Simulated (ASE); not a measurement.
Pair distribution function (Al-Fe) of FeAl (CsCl type), cell Al27Fe27, begun in the crystal structure [in the run: it stayed crystalline; mean temperature 1183 K (target 1180 K); density 5.40 g/cm³, volume +3 % from the start crystal's], from MD at 1183 K. All values below come from the machine-learned potential CHGNet 0.3.0 run with ASE. Volume per atom 12.74 Å³, mean pressure 0.2 GPa. 

```tsv
r (Å)	g(r)
1.62	0.00
1.66	0.00
1.70	0.00
1.74	0.00
1.78	0.00
1.82	0.00
1.86	0.00
1.90	0.00
1.94	0.00
1.98	0.00
2.02	0.00
2.06	0.02
2.10	0.04
2.14	0.11
2.18	0.29
2.22	0.61
2.26	1.35
2.30	1.98
2.34	3.02
2.38	4.12
2.42	5.19
2.46	5.81
2.50	6.31
2.54	6.16
2.58	5.47
2.62	5.06
2.66	4.07
2.70	3.53
2.74	2.71
2.78	2.05
2.82	1.40
2.86	0.96
2.90	0.73
2.94	0.43
2.98	0.29
3.02	0.21
3.06	0.14
3.10	0.07
3.14	0.05
3.18	0.02
3.22	0.01
3.26	0.01
3.30	0.00
3.34	0.00
3.38	0.00
3.42	0.00
3.46	0.00
3.50	0.00
3.54	0.00
3.58	0.00
3.62	0.00
3.66	0.00
3.70	0.00
3.74	0.00
3.78	0.00
3.82	0.00
3.86	0.00
3.90	0.00
3.94	0.00
3.98	0.00
4.02	0.00
4.06	0.01
4.10	0.02
4.14	0.02
4.18	0.04
4.22	0.06
4.26	0.10
4.30	0.16
4.34	0.25
4.38	0.37
```

**Question.** From these data, give where the first shell ends and the number of neighbours in it.

**Answer.** g is nil from 3.3 to 4.0 Å, so any cut there serves; 8.0 Fe round each Al and 8.0 Al round each Fe in the shell, from n = 4πρ∫r²g(r)dr, with ρ the number density of the neighbouring element alone (half that of all atoms).
